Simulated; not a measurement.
**What tensor shear ε_xz = −1.56 % does to TaN**

Take TaN in the rock salt structure (space group Fm-3m, No. 225; a = 4.416 Å; relaxed with 0.1 eV smearing) as the base. Axes: x, y, z lie along the cube axes.

One thing is altered: a pure shear with ε_xz = ε_zx = -0.0156, atoms relaxed at fixed cell.

All numbers come from DFT with PBE, PAW potentials and a 420 eV plane-wave cutoff, without spin-orbit coupling, earlier PAW set. k-mesh 23×23×23 (Γ-centred); smearing 0.1 eV (Fermi–Dirac).

```csv
quantity,base,changed,shift
volume per atom,10.77 Å³,10.77 Å³,0.00 Å³
shortest interatomic distance,2.208 Å,2.208 Å,0.000 Å
energy relative to the base (free energy F),0 meV/atom,+2.1 meV/atom,+2.1 meV/atom
"pressure (mean of the normal stresses, compression positive)",0.0 GPa,0.1 GPa,+0.1 GPa
band gap,zero,zero,–
"stress (xx, yy, zz, yz, xz, xy; compression positive)",–,"(0.3, -0.2, 0.3, 0.0, 2.0, 0.0) GPa",–
```

Final structure:

```yaml
crystal:
  lattice:
    - [-0.03445, 2.20825, 2.20825]
    - [2.17380, 0.00000, 2.17380]
    - [2.20825, 2.20825, -0.03445]
  atoms:
    - { symbol: N, position: [0.00000, 0.00000, 0.00000] }
    - { symbol: Ta, position: [0.50000, 0.50000, 0.50000] }
```

The cells carry an imposed strain or load. No phonon test of stability was made. All final runs are without spin polarisation. This is not the structure that TaN has at room temperature and ambient pressure.
